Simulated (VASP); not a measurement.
ZnSe: energy against volume

ZnSe (zinc blende, F-43m, 22.361 Å³/atom and stress up to 0.20 GPa in the relaxed cell, cube axes along x, y and z) under an equal strain ε along all three axes. PBEsol in VASP (plane waves, PAW), 480 eV, 10×10×10 Γ-centred mesh, Gaussian smearing 0.05 eV; ions are relaxed, or left where forces stay under 0.02 eV/Å, within the symmetry of each cell.

Here V stands for volume and E for E less E0.

| volume (Å³/atom) | E less E0 (meV/atom) | pressure (GPa) |
|---|---|---|
| 21.046 | 19.76 | 4.79 |
| 21.369 | 11.31 | 3.52 |
| 21.696 | 5.28 | 2.34 |
| 22.027 | 1.55 | 1.23 |
| 22.361 | 0.00 | 0.20 |
| 22.698 | 0.53 | -0.75 |
| 23.038 | 3.00 | -1.64 |
| 23.382 | 7.35 | -2.46 |
| 23.729 | 13.45 | -3.23 |
| 24.434 | ? | ? |

Q: Using the third-order Birch-Murnaghan form, a cubic in V^(-2/3), estimate the missing E at V = 24.434 from the other rows, showing the fit.

A: With u = V^(-2/3) - 0.126, the rows have u = 0.005186, 0.003861, 0.002552, 0.001261, -0.000009, -0.001259, -0.002490, -0.003704, -0.004899. Least squares gives E = 0.003 + 401.1·u + 649360·u² + 1493526·u³. Residuals (row less fit): 0.004, -0.008, -0.001, 0.006, 0.001, 0.006, -0.007, 0.000, 0.003; standard error 0.006 (degrees of freedom: 5). Its minimum lies at u = -0.000309, so V0 = (0.125691)^(-3/2) = 22.44. There d²E/du² = 1296000 and d³E/du³ = 8961000, so B0 = (4/9) × 22.44^(-7/3) × 1296000 × 0.160218 = 65.0 GPa (the last factor turns the table's units into GPa). At the withheld row, u = -0.007240, so E = 0.003 + 401.1 × (-0.007240) + 649360 × (-0.007240)² + 1493526 × (-0.007240)³ = 30.570 meV/atom. The calculation gives 30.60 meV/atom, 0.030 meV/atom above the prediction (0.1 % of the range of E in the table). The row lies outside the fitted rows, so this is an extrapolation. From the scatter of the fitted rows alone, a prediction at this place has a standard error of 0.026 meV/atom, so the miss is 1.2 times that.

Other structures, which can take over under pressure, weren't tried. The same form fitted to the pressure column gives B0' = 4.5. Rows are the converged runs of the series near zero and its far end; series whose fitted rows scatter by over a few per cent of the range, as at a crossing or softening among them, aren't shown in this form.
